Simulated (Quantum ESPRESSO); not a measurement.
**Short convergence ladders for ZrB2 (P6mm, 3 atoms in the cell)**

```
CELL_PARAMETERS angstrom
      1.59292    -2.75903     0.00000
      1.59292     2.75903     0.00000
      0.00000     0.00000     3.54765
ATOMIC_POSITIONS crystal
  Zr 0.00000 0.00000 0.01409
  B  0.33333 0.66667 0.50000
  B  0.66667 0.33333 0.50000
```

Base method: PBE, SSSP 1.1.2 precision (PBE) pseudopotentials (plane waves; Quantum ESPRESSO 7.5).

Base settings: ecutwfc = 50 Ry; ecutrho = 400 Ry; occupations = smearing; smearing = fd; degauss = 0.0073499 Ry; potentials = {Zr: Zr_pbe_v1.uspp.F.UPF, B: B_pbe_v1.01.uspp.F.UPF}; K_POINTS = automatic 7 7 6 0 0 0; conv_thr = 1e-10 Ry; mixing_beta = 0.4.

The count of work is k-points × plane waves × bands × iterations; it is no time. Core times come from one kind of shared machine, to one figure; runs under 30 s give none.

**The k-point mesh at a smearing width of 0.3 eV**

In this ladder: degauss = 0.02205 Ry.

Only quantities that move along the ladder and can be compared are tabulated.

| K_POINTS | free energy less the last step's (meV/atom) | pressure (GPa) | largest difference of a force vector from the last step's (eV/Å) | count of work / last | core time / last (rough) |
|---|---|---|---|---|---|
| automatic 4 4 3 0 0 0 | 11.82 | -2.16 | 0.031 | 0.014 | – |
| automatic 5 5 4 0 0 0 | 6.95 | -2.15 | 0.028 | 0.027 | – |
| automatic 6 6 5 0 0 0 | 4.75 | -2.10 | 0.016 | 0.037 | – |
| automatic 7 7 6 0 0 0 | 0.32 | -2.28 | 0.007 | 0.057 | – |
| automatic 9 9 7 0 0 0 | 0.51 | -2.25 | 0.001 | 0.085 | – |
| automatic 11 11 8 0 0 0 | -0.11 | -2.29 | 0.001 | 0.14 | – |
| automatic 13 13 10 0 0 0 | -0.04 | -2.28 | 0.000 | 0.22 | 0.1 |
| automatic 19 19 15 0 0 0 | 0.00 | -2.28 | 0.000 | 0.57 | 0.3 |
| automatic 23 23 18 0 0 0 | 0.00 | -2.28 | 0.000 | 1.0 | 1 |

Coarsest K_POINTS that holds the pressure within 0.05 GPa of the last step, with all finer ones: automatic 7 7 6 0 0 0, at 0.057 of the last step's count of work; the step before is off by 0.17 GPa.

Coarsest K_POINTS that holds the free energy within 1 meV/atom of the last step, with all finer ones: automatic 7 7 6 0 0 0, at 0.057 of the last step's count of work; the step before is off by 4.7 meV/atom.

Coarsest K_POINTS that holds the forces within 0.02 eV/Å of the last step, with all finer ones: automatic 6 6 5 0 0 0, at 0.037 of the last step's count of work; the step before is off by 0.028 eV/Å.

**The width of Gaussian smearing**

In this ladder: smearing = gauss; K_POINTS = automatic 12 12 10 0 0 0.

Narrow widths need finer meshes than wide ones, so the last steps can hold mesh noise.

Only quantities that move along the ladder and can be compared are tabulated; pressure and forces are left out, as mesh noise rules them at narrow widths.

| degauss | free energy less the last step's (meV/atom) | energy extrapolated to zero width less the last step's (meV/atom) |
|---|---|---|
| 0.073499 Ry | -28.97 | 7.17 |
| 0.036749 Ry | -5.80 | 0.19 |
| 0.02205 Ry | -2.17 | -0.31 |
| 0.0147 Ry | -1.04 | -0.19 |
| 0.0073499 Ry | -0.25 | -0.05 |
| 0.0036749 Ry | 0.00 | 0.00 |

Widest degauss that holds the free energy within 5 meV/atom of the last step, with all finer ones: 0.02205 Ry; the step before is off by 5.8 meV/atom.

Widest degauss that holds the energy extrapolated to zero width within 0.5 meV/atom of the last step, with all finer ones: 0.036749 Ry; the step before is off by 7.2 meV/atom.

The extrapolation to zero width removes most of the smearing's effect on the energy.

**The width of cold smearing**

In this ladder: smearing = cold; K_POINTS = automatic 12 12 10 0 0 0.

Narrow widths need finer meshes than wide ones, so the last steps can hold mesh noise.

Only quantities that move along the ladder and can be compared are tabulated; pressure and forces are left out, as mesh noise rules them at narrow widths.

```csv
degauss,free energy less the last step's (meV/atom)
0.036749 Ry,0.07
0.02205 Ry,-0.74
0.0147 Ry,-0.44
0.0073499 Ry,-0.11
0.0036749 Ry,0.00
```

Widest degauss that holds the free energy within 0.5 meV/atom of the last step, with all finer ones: 0.0147 Ry; the step before is off by 0.74 meV/atom.

On the base run: the starting cell has typed, rounded lattice constants, without a prior relaxation at this level. Its lattice was rescaled by up to half a per cent. One atom was moved a little off its site on purpose.

Left out of this page: 4 runs of the series outside the window shown, repeating another row's setting, or not comparable; 1 run of the series unsound by tests on forces, stress, charge or solver warnings.
